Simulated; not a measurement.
Base system: AlAs in the zinc blende structure (space group F-43m, No. 216).

```
AlAs
1.0
    0.00000     2.83733     2.83733
    2.83733     0.00000     2.83733
    2.83733     2.83733     0.00000
As Al
1 1
Direct
  0.75000   0.75000   0.75000
  0.00000   0.00000   0.00000
```

The other end (x = 1) is GaAs in the zinc blende structure (space group F-43m, No. 216): 22.65 Å³/atom, gap 0.42 eV.

Computed with PBEsol (PAW, spin-orbit coupling left out).

Before the change:

| Quantity | Result |
|---|---|
| Valence-band top at Γ | 0.00, 0.00, 0.00 eV |
| Band gap | 1.34 eV |
| Volume per atom | 22.84 Å³ |

The change: a fraction x = 0.25 of the Al sites is given to Ga, ordered in a cell of 8 atoms (starting symmetry Amm2) and fully relaxed.

Tabulated Pauling electronegativity and covalent radius: Al 1.61, 1.21 Å; Ga 1.81, 1.22 Å.

Starting cell:

```yaml
crystal:
  lattice:
    - [0.00000, -2.83537, -2.83537]
    - [-5.67074, 2.83537, -2.83537]
    - [5.67074, 2.83537, -2.83537]
  atoms:
    - { symbol: As, position: [0.50000, 0.62500, 0.37500] }
    - { symbol: As, position: [0.00000, 0.62500, 0.87500] }
    - { symbol: As, position: [0.00000, 0.12500, 0.37500] }
    - { symbol: As, position: [0.50000, 0.12500, 0.87500] }
    - { symbol: Al, position: [0.00000, 0.00000, 0.00000] }
    - { symbol: Al, position: [0.50000, 0.00000, 0.50000] }
    - { symbol: Ga, position: [0.50000, 0.50000, 0.00000] }
    - { symbol: Al, position: [0.00000, 0.50000, 0.50000] }
```

Task: What happens to the valence-band top at Γ?

Result: The valence-band top at Γ (three highest levels, from the VBM) becomes 0.00, -0.01, -0.02 eV (base: 0.00, 0.00, 0.00 eV).

Task: How does this affect the gap character?

Result: The gap character (in this cell's own zone, which can be folded) is direct at Γ.

Task: What does the calculation give for the band gap after the change?

Result: The band gap decreases by 0.27 eV to 1.07 eV.

Task: Predict the new volume per atom.

Result: The volume per atom drops by 0.04 Å³, from 22.84 Å³ to 22.80 Å³.

These are small ordered cells, not random alloys; other orderings at the same x differ. Stability against distortions was not tested. Labels are those of the standard path for the cell's own space group.
